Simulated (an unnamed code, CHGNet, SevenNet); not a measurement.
## AlB2-type NbAu₂: properties by level of theory

| level (code) | lattice constant a (Å) | c axis length (Å) |
|---|---|---|
| CHGNet 0.3.0 (CHGNet) | [?] | [?] |
| SevenNet-0 (SevenNet) | 4.712 | 2.770 |
| SevenNet-l3i5 (SevenNet) | 4.701 | [?] |
| LDA (unnamed code) | [?] | 2.710 |
| PBE (unnamed code) | [?] | 2.765 |
| r²SCAN (unnamed code) | 4.661 | [?] |

Question: Fill in the missing entries.

Answer: 
- CHGNet 0.3.0 (CHGNet), lattice constant a (Å): 4.704
- CHGNet 0.3.0 (CHGNet), c axis length (Å): 2.808
- SevenNet-l3i5 (SevenNet), c axis length (Å): 2.780
- LDA (unnamed code), lattice constant a (Å): 4.588
- PBE (unnamed code), lattice constant a (Å): 4.688
- r²SCAN (unnamed code), c axis length (Å): 2.744

The unnamed code's density-functional and Hartree–Fock values are scalar-relativistic unless marked +SOC, with PAW data made under PBE.

The computed numbers hold no vibrational or temperature effects.
